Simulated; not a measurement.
AlN under load (space group P6_3mc), PBEsol with spin-orbit coupling, rigid bands run with an electronic-structure code. Condition of this run: hydrostatic pressure -2 GPa (the target of the relaxation). Band gap 4.01 eV, N_c = 4.08e18 cm⁻³ and N_v = 6.26e19 cm⁻³ at 300 K, conductivity masses along x (a = (3.12, 0.00, 0.00) Å; b = (-1.56, 2.71, 0.00) Å; c = (0.00, 0.00, 5.00) Å) of 0.306 mₑ (electrons) and 3.68 mₑ (holes). Take k_BT = 0.02585 eV.

Problem. Find the intrinsic carrier density and the intrinsic Fermi level.

Solution. n_i = √(N_c N_v) exp(−E_g/2k_BT) = 1.60e19 × exp(−77.56) = 3.3e-15 cm⁻³. The level lies (k_BT/2) ln(N_v/N_c) = 35 meV from mid-gap (positive towards the conduction band). Each 0.1 eV added to the gap lowers n_i by a factor of 6.9.

Problem. A film of it is 3 nm thick, with its normal along the direction named. Estimate the confinement energies in an infinite well.

Solution. ħ²π²/(2m t²) = 0.376 eV·nm²/(m/mₑ × t²) gives 137 meV for electrons and 11.4 meV for holes, so the gap would widen to about 4.16 eV. Finite barriers and nonparabolic bands lower this, and with several valleys or bands the heaviest mass along the normal sets the lowest level, not this average.

Problem. What thermal injection velocity √(2k_BT/πm) limits a ballistic channel along the direction named?

Solution. 9.73e6 cm/s for electrons and 2.80e6 cm/s for holes, a ratio of √(m_h/m_e) = 3.47, for dilute carriers.

Rigid bands with the computed gap; masses take one relaxation time for all states.
